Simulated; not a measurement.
(AlAs)7/(ZnS)7 zinc blende (110) superlattice on AlAs, space group Pmm2.

The geometry comes from a PBE relaxation.

```xyz
28
Lattice="4.0512 0.0000 0.0000 0.0000 5.7272 0.0000 0.0000 0.0000 27.2335" Properties=species:S:1:pos:R:3 pbc="T T T"
Al     0.0000    -0.0596     0.0207
As     2.0256     1.3585     0.0132
Al     2.0256     2.7504     2.0476
As     0.0000     4.1908     2.0200
Al     0.0000    -0.1043     4.0554
As     2.0256     1.3272     4.0712
Al     2.0256     2.7605     6.0887
As     0.0000     4.1927     6.0887
Al     0.0000    -0.1043     8.1219
As     2.0256     1.3272     8.1061
Al     2.0256     2.7504    10.1297
As     0.0000     4.1908    10.1573
Al     0.0000    -0.0596    12.1566
As     2.0256     1.3585    12.1641
Zn     2.0256     2.9147    14.0536
S      0.0000     4.3500    14.0985
Zn     0.0000     0.1508    15.9731
S      2.0256     1.5092    15.9897
Zn     2.0256     3.0027    17.8431
S      0.0000     4.3774    17.8301
Zn     0.0000     0.1346    19.7054
S      2.0256     1.5117    19.7054
Zn     2.0256     3.0027    21.5678
S      0.0000     4.3774    21.5808
Zn     0.0000     0.1508    23.4378
S      2.0256     1.5092    23.4212
Zn     2.0256     2.9147    25.3572
S      0.0000     4.3500    25.3123
```

The numbers are results of PBE with spin-orbit coupling (plane waves to 420 eV, PAW), not measurements. PBE gaps are too small against experiment. Its k-point mesh 6×4×1, Fermi–Dirac width 0.01 eV.

Question: List the levels next to the gap at Γ of this cell's own (folded) zone, from the top of the valence band (the table ends after a fixed count of bands, which can cut a degenerate set).

Answer: 
```json
[
 {"band": "v8", "E − E_v (eV)": "-0.375"},
 {"band": "v7", "E − E_v (eV)": "-0.375"},
 {"band": "v6", "E − E_v (eV)": "-0.191"},
 {"band": "v5", "E − E_v (eV)": "-0.191"},
 {"band": "v4", "E − E_v (eV)": "-0.137"},
 {"band": "v3", "E − E_v (eV)": "-0.137"},
 {"band": "v2", "E − E_v (eV)": "0.000"},
 {"band": "v1", "E − E_v (eV)": "0.000"},
 {"band": "c1", "E − E_v (eV)": "0.962"},
 {"band": "c2", "E − E_v (eV)": "0.962"},
 {"band": "c3", "E − E_v (eV)": "1.701"},
 {"band": "c4", "E − E_v (eV)": "1.701"},
 {"band": "c5", "E − E_v (eV)": "1.820"},
 {"band": "c6", "E − E_v (eV)": "1.820"},
 {"band": "c7", "E − E_v (eV)": "2.047"},
 {"band": "c8", "E − E_v (eV)": "2.047"}
]
```
